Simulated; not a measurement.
Input:

```yaml
crystal:
  lattice:
    - [-3.26645, 5.09086, 3.52743]
    - [3.26645, -5.09086, 3.52743]
    - [3.26645, 5.09086, -3.52743]
  atoms:
    - { symbol: Se, position: [0.36258, 0.27577, 0.63835] }
    - { symbol: Se, position: [0.86258, 0.22423, 0.08680] }
    - { symbol: Se, position: [0.13742, 0.77577, 0.91320] }
    - { symbol: Se, position: [0.63742, 0.72423, 0.36165] }
    - { symbol: Pb, position: [0.25000, 0.25000, 0.00000] }
    - { symbol: Pb, position: [0.75000, 0.75000, 0.00000] }
```

No spin polarisation.

Method: PBE, PAW, 420 eV (scalar-relativistic without spin-orbit coupling). k-mesh 7×7×7 (Γ-centred); smearing 0.05 eV (Fermi–Dirac).

### Question
Predict the band gap, valence-band top at Γ and gap character.

### Answer
* **Band gap**: 0.39 eV
* **Valence-band top at Γ (three highest levels, from the VBM)**: 0.00, -0.07, -0.71 eV
* **Gap character**: indirect, Γ → X

With Pb present, leaving out spin-orbit coupling can change the band edges. Relaxations started from symmetric cells, and stability against distortions was not tested. The cell is SiSe2, after this change: Si → Pb; the result is a hypothetical phase, not in the database extracts checked. PbSe2 changed shape or symmetry markedly on relaxing and may have left the parent's structure type.
